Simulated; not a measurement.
Troubleshooting the program: a failed run on La4SbTe7 (P-4m2, 12 atoms in the cell). The aim is a self-consistent single point with DFT, PBEsol, plane waves, default PAW files made with PBE.

Cell that was meant: a = 4.5251 Å, b = 4.5251 Å, c = 18.8162 Å, α = 90.00°, β = 90.00°, γ = 90.00°.

Part of the input:

Input:
```yaml
    - { symbol: Te, position: [0.00000000, 0.00000000, 0.50000000] }
    - { symbol: Te, position: [0.00000000, 0.00000000, 0.00000000] }
basis:
  ecutwfc: 60
kpoints:
  mp_grid: { grid: [5, 5, 1] }
hamiltonian:
```

Output, abridged:

```
SCF iter   1: F=—  HF=-76256.806198 eV  |F-HF|=—  |Δ(HF+E_count)|=         —  Δρ=1.10e0  dr2=4.47e3  ethr=1.77e-3  ⟨swp⟩=2.0  Hψ=2598  notcnv=0  defer=1
all-band conjugate gradients solve this SCF's bands
preconditioner: auto → LDOS
SCF iter   2: F=—  HF=-74159.283922 eV  |F-HF|=—  |Δ(HF+E_count)|=    2.10e3  S|Δr|=    0.00e0  Δρ=2.20e-1  dr2=3.63e2  ethr=1.77e-3  ⟨swp⟩=11.3  Hψ=3777  notcnv=0  defer=75
   [... lines left out ...]
SCF iter  14: F=—  HF=-73912.982666 eV  |F-HF|=—  |Δ(HF+E_count)|=   1.96e-5  S|Δr|=    0.00e0  Δρ=6.87e-5  dr2=2.43e-5  ethr=2.39e-8  ⟨swp⟩=2.2  Hψ=1004  notcnv=0  defer=72
SCF iter  15: F=—  HF=-73912.982662 eV  |F-HF|=—  |Δ(HF+E_count)|=   3.77e-6  S|Δr|=    0.00e0  Δρ=2.73e-5  dr2=3.62e-6  ethr=1.42e-8  ⟨swp⟩=2.0  Hψ=987  notcnv=0  defer=72
SCF iter  16: F=-73912.982662 eV  HF=-73912.982662 eV  |F-HF|=2.60e-8  |Δ(HF+E_count)|=   6.41e-7  S|Δr|=    0.00e0  Δρ=2.00e-6  dr2=3.50e-8  ethr=5.85e-11  ⟨swp⟩=16.5  Hψ=4486  notcnv=0
Error: refused after 16 iterations: one_centre_occupation = 2.72e0 (threshold 2.00e0); read on the Te atom at site 10 (counted from 0), in its partial waves of l = 0. The loop had accepted its state. The figure is how many electrons the atom's PAW partial-wave expansion lays in one spin orbital inside its sphere. Of a state that the partial waves describe, at an atom whose sphere does not reach far into another's, it is at most what a level can hold: about one, and more with the corrected tetrahedra; the threshold leaves room over one. Most likely the run has filled a ghost state, a level that the dataset's projectors bind and the atom lacks (a dataset that is sound under one [...]
```

Question: Diagnose the run.

Answer: The fault is this: a cutoff meant in Ry typed as a bare number, read as eV. A bare number is read in the key's own unit, and eV, Ry (13.6 eV) and Ha (27.2 eV) lie far apart, so the setting ends up far from the one that was meant. To fix it, convert the value to the unit that the key expects. The run ended without a result after 16 iterations.

The sound input it was made from differs as follows (other fixes are possible):
```diff
-  ecutwfc: 60
+  ecutwfc: 30.9 Ry
```

With that input, the run converged in 14 iterations: free energy E − TS (on the zero of these files) -79380.2694 eV; Fermi level (on the code's own zero) 10.66 eV; pressure -2.83 GPa; largest force (vector length) 0.126 eV/Å (DFT, PBEsol, plane waves, default PAW files made with PBE).

On the sound input: the starting cell comes from a database of computed structures (which also holds hypothetical and non-ambient phases and stackings), without a prior relaxation at this level. Spin-orbit coupling is off. The program's pressure includes its estimate of the finite-basis (Pulay) stress. Without a gap this mesh is coarse (it stands for a supercell whose shortest vector is 19 Å).
